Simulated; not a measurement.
Start from PbF2 in the fluorite structure (space group Fm-3m, No. 225; a = 6.0007 Å). Axes: x, y, z lie along the cube axes.

All numbers come from PBE/PAW, no SOC.

Perturbation: a pure shear with ε_xy = ε_yx = 0.0171, atoms relaxed at fixed cell.

Predict the stress tensor and what it implies for the stiffness.

Stress of the strained cell less that of the base (GPa, compression positive):
```
   0.03   -0.69    0.00
  -0.69    0.03    0.00
   0.00    0.00    0.04
```

Then −Δσ/γ with γ = 2ε = 0.0342 gives secant stiffness values (nonlinear terms included at this strain): C66 ≈ 20 GPa.

Whether these cells are dynamically stable was not tested.
